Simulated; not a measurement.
# Relaxation of cell and atoms of CsPbBr3 (Pnma, 20 atoms in the cell) at several settings

```yaml
crystal:
  lattice:
    - [8.57643, 0.00000, 0.00000]
    - [0.00000, 12.05115, 0.00000]
    - [0.00000, 0.00000, 8.21855]
  atoms:
    - { symbol: Cs, position: [0.43984, 0.25000, 0.51945] }
    - { symbol: Cs, position: [0.56016, 0.75000, 0.48055] }
    - { symbol: Cs, position: [0.06016, 0.75000, 0.01945] }
    - { symbol: Cs, position: [0.93984, 0.25000, 0.98055] }
    - { symbol: Pb, position: [0.00000, 0.50000, 0.50000] }
    - { symbol: Pb, position: [0.50000, 0.50000, 0.00000] }
    - { symbol: Pb, position: [0.50000, 0.00000, 0.00000] }
    - { symbol: Pb, position: [0.00000, 0.00000, 0.50000] }
    - { symbol: Br, position: [0.99374, 0.75000, 0.55967] }
    - { symbol: Br, position: [0.00626, 0.25000, 0.44033] }
    - { symbol: Br, position: [0.50626, 0.25000, 0.05967] }
    - { symbol: Br, position: [0.49374, 0.75000, 0.94033] }
    - { symbol: Br, position: [0.20102, 0.03170, 0.80279] }
    - { symbol: Br, position: [0.79898, 0.96830, 0.19721] }
    - { symbol: Br, position: [0.29898, 0.96830, 0.30279] }
    - { symbol: Br, position: [0.70102, 0.03170, 0.69721] }
    - { symbol: Br, position: [0.70102, 0.46830, 0.69721] }
    - { symbol: Br, position: [0.29898, 0.53170, 0.30279] }
    - { symbol: Br, position: [0.79898, 0.53170, 0.19721] }
    - { symbol: Br, position: [0.20102, 0.46830, 0.80279] }
```

Base: PBE, PAW files. Its settings: basis.ecutwfc = 30.9 Ry; kpoints.mp_grid.grid = 2 1 2; hamiltonian.xc = pbe; hamiltonian.pseudopotentials = {kind: paw} (the program's default PAW files); scf.occupations.method = fixed. Starting volume 42.47 Å³ per atom.

Each line gives the change from the base single point and the result:

- hamiltonian.dispersion: default → d3bj; relax: default → cell and atoms [DFT, PBE-D3BJ, plane waves, PAW files]: pressure 0.01 GPa; largest force (vector length) 0.002 eV/Å; final cell a = 8.409 Å, b = 11.611 Å, c = 8.241 Å, α = 90.00°, β = 90.00°, γ = 90.00°; final volume per atom 40.23 Å³; relaxation steps 10.
- relax: default → cell and atoms; relax.cell.p_target: default → 5 GPa: pressure 5.01 GPa; largest force (vector length) 0.002 eV/Å; final cell a = 8.7442 Å, b = 11.3261 Å, c = 6.5846 Å, α = 90.00°, β = 90.00°, γ = 90.00°; final volume per atom 32.61 Å³; relaxation steps 12; free energy against the base single point 131.4 meV/atom. This is no even compression of the starting perovskite: c collapses while a grows, and the atoms shift to a strongly distorted structure that keeps the space group Pnma. Other phases weren't tried at this pressure.

The starting cell comes from a database of computed structures (which also holds hypothetical and non-ambient phases and stackings), without a prior relaxation at this level. Its lattice was rescaled by a random factor within 2.5 % of one. The program's pressure includes its estimate of the finite-basis (Pulay) stress.

Left out of this page: 1 run of the series outside the window shown, repeating another row's setting, or not comparable.

Keys are those of the program.
